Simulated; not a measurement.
**Input and output of a self-consistent single point for MgSe (P6_3mc, 4 atoms in the cell) (unnamed code)**

Method: HSE06, default PAW files made with PBE (plane waves; the unnamed code).

This input was run:

Unnamed-code input:
```yaml
# MgSe
crystal:
  lattice:
    - [4.221470, 0.000000, 0.000000]
    - [-2.110735, 3.655900, 0.000000]
    - [0.000000, 0.000000, 6.816720]
  atoms:
    - { symbol: Mg, position_ang: [2.110737, 1.218632, 3.396840] }
    - { symbol: Mg, position_ang: [-0.000002, 2.437268, 6.805200] }
    - { symbol: Se, position_ang: [2.110737, 1.218632, 5.976150] }
    - { symbol: Se, position_ang: [-0.000002, 2.437268, 2.567790] }
basis:
  ecutwfc: 420.0
kpoints:
  mp_grid: { grid: [5, 5, 2] }
hamiltonian:
  xc: hse06
  pseudopotentials: { kind: paw }
scf:
  occupations: { method: fixed }
output:
  forces: true
  eigenvalues: true
  stress: true
```

Output, abridged:

```
WARN the atoms were moved onto the symmetric positions of the space group found under crystal.symmetry.tolerance 1.0e-5 (fractional …
WARN output.stress: scf.convergence.dr2_threshold = 1e-7 eV (the SCF's general default) is looser than the 4e-10 eV advised for a printed stress (1e-10 eV for …
WARN output.stress: scf.exx.energy_threshold = 1e-6 eV is looser than the 4e-8 eV advised for a stress under a hybrid functional (1e-8 eV for each atom of the …
WARN dft: RAYON_NUM_THREADS=1 ignored (pool sized by the plan → 1); use --threads N
Pseudopotentials: kind: paw
Pseudopotential: Mg, paw, valence charge 10
Pseudopotential: Se, paw, valence charge 16
davidson cushion auto → on  (no smearing: the cushion is to keep the highest requested band from converging to the state above it …
Crystal: 4 atoms, lattice volume = 105.204 Å³
Basis set: ecut = 420 eV, 2033 PW (Γ), exchange–correlation on 60×60×96 points (8 copies of the dense FFT grid, shifted against one another)
Bands: 32, of which v1, the nominal top of the filled ones, is band 26 counted from 1 (25 counted from 0)
Symmetry: 12 space group operations
Space group: P63mc (ITA 186), of the structure as read, at distance tolerance 4.7e-5 Å
k-points: 10 of 50
PAW frozen core: Mg, regenerated for the run's functional, and the local potential with it
PAW frozen core: Se, regenerated for the run's functional, and the local potential with it
Initial density: superposition of atomic densities (neutral atoms: chi_scale 0, normalization atom), corrected by the library's trained network
Initial wavefunctions: pseudopotential atomic-orbital guess
Eigensolver: davidson
Functional: x = pbe(κ = 0.804, μ = 0.2195149727645171), c = pbe(β = 0.06672455060314922), warm-up for x = pbe(κ = 0.804, μ = 0.2195149727645171) + 0.25 (exact − pbe) at short range (hse, ω = 0.20786987370883472 Å⁻¹), c = pbe(β = [...]
   [... inner SCF lines left out ...]
SCF 1 stopped early in 2 iterations: F = -14790.789919 eV  dr2 = 4.64e-5
Functional: x = pbe(κ = 0.804, μ = 0.2195149727645171) + 0.25 (exact − pbe) at short range (hse, ω = 0.20786987370883472 Å⁻¹), c = pbe(β = 0.06672455060314922); HSE06 as pw.x's `hse` composes it (authors' and Libxc's form: `xc: wpbeh`)
Exchange kernel: α = 0.2500, screened, ω = 0.2079 Å⁻¹, Wigner–Seitz truncation, v(0) = 1034.1903 eV·Å³, q-mesh 5×5×2, nearest image of the exchange supercell L = 13.63 Å, pair-density grid 20×20×30, without the augmentation charges, whose exchange [...]
SCF 2 stopped early in 6 iterations: F = -14794.795123 eV  dr2 = 9.29e-7
hybrid outer 1: dexx = +8.184e-3 eV, tail = 1.11e-4 eV
Exchange kernel: α = 0.2500, screened, ω = 0.2079 Å⁻¹, Wigner–Seitz truncation, v(0) = 1034.1903 eV·Å³, q-mesh 5×5×2, nearest image of the exchange supercell L = 13.63 Å, pair-density grid 20×20×30, without the augmentation charges, whose exchange [...]
SCF 3 converged in 5 iterations: F = -14794.795235 eV  dr2 = 1.52e-10
hybrid outer 2: dexx = +3.994e-7 eV, tail = 3.44e-8 eV, Δε = 1.65e-3 eV (about 7.02e-5 eV left of the loop's levels), ΔF = 4.44e-4 eV/Å (tail 2.65e-4)
hybrid SCF converged: 2 outer / 11 inner (+2 warm-up), last move |dexx| = 3.99e-7 eV, tail = 3.44e-8 eV
Stability not checked (fock_operator)
Free energy (F): -14794.795235 eV
Frozen-core exchange: fock
Harris-Foulkes:  -14794.795235 eV  (|F-HF|=4.46e-10)
Internal energy: -14794.795235 eV  (E = F + TS)
E sigma→0 (E₀):  -14794.795235 eV
Fermi energy:    3.573120 eV
--- Per-component energies (eV) ---
  E_band       = -1713.076863
  E_kinetic    = 390.446120
  E_local      = -8833.367276  (includes V_loc(G=0)·N_el)
  E_nonlocal   = -1005.048556
  E_hartree    = 3895.627254
  E_xc         = -216.376095
  E_vxc        = -219.764516  (∫ρ·V_xc dr)
  E_exx        = -239.727015  (= α·E_x^exact, valence–valence)
  E_paw        = -4218.011465  (= ΣΔE_a)
  E_vpaw       = 642.856710  (= ΣTr[D̂ρ^β])
  E_aug_tail   = -0.001177  (compensation charges beyond the density's cutoff)
  E_ewald      = -4566.125303
  E_core_change = -2.211722  (= ΣΔE_core)
  E_smearing   = -0.000000  (= −TS)
  E_closure    = 0.000000  (closes the sum)
  Σ components = -14794.795235   (vs F -14794.795235, Δ=0.00e0)
--- Forces (eV/Å), atoms counted from 1 ---
  atom   1  Mg     0.00000000    -0.00000000    -0.00949654
  atom   2  Mg     0.00000000     0.00000000    -0.00949654
  atom   3  Se     0.00000000     0.00000000     0.00952593
  atom   4  Se     0.00000000     0.00000000     0.00952593
  max |Σ_I F_I| component: 5.88e-5 eV/Å
--- Stress (GPa, compression-positive) ---
        0.167259       0.000000       0.000000
       -0.000000       0.167259       0.000000
        0.000000      -0.000000       0.104598
  P = ⅓ Tr σ = 0.1464 GPa (1.464 kbar)
  The stress holds the Pulay correction. Without it, at fixed plane waves, as pw.x and ABINIT print it: P = 0.1358 GPa
--- Band table (eV; the first three rows and the last of 10) ---
  k-point 0: bands = ["-75.7907", "-75.7906", "-45.5595", "-45.5595", "-45.5594", "-45.5594", "-45.5593", "-45.5589", "-45.5551", "-45.5551", "-45.5551", "-45.5551", "-40.6865", "-40.6842", "-40.6834", "-40.6834", "-40.6829", "-40.6829", "-9.1669", [...]
  k-point 1: bands = ["-75.7907", "-75.7907", "-45.5594", "-45.5594", "-45.5594", "-45.5594", "-45.5591", "-45.5591", "-45.5551", "-45.5551", "-45.5551", "-45.5551", "-40.6854", "-40.6854", "-40.6832", "-40.6832", "-40.6832", "-40.6832", "-8.8592", [...]
  k-point 2: bands = ["-75.7907", "-75.7906", "-45.5594", "-45.5594", "-45.5594", "-45.5593", "-45.5593", "-45.5589", "-45.5551", "-45.5551", "-45.5551", "-45.5551", "-40.6863", "-40.6844", "-40.6839", "-40.6836", "-40.6835", "-40.6831", "-8.9883", [...]
  k-point 9: bands = ["-75.7906", "-75.7906", "-45.5593", "-45.5593", "-45.5592", "-45.5592", "-45.5591", "-45.5591", "-45.5551", "-45.5551", "-45.5551", "-45.5551", "-40.6857", "-40.6857", "-40.6844", "-40.6844", "-40.6840", "-40.6840", "-8.3917", [...]
```

The run converged, with 13 iterations in all over 3 SCF loops.

The starting cell comes from a database of computed structures (which also holds hypothetical and non-ambient phases and stackings), without a prior relaxation at this level. The unnamed code's pressure includes its estimate of the finite-basis (Pulay) stress.

Cost on one core of a shared machine: roughly 40 s.
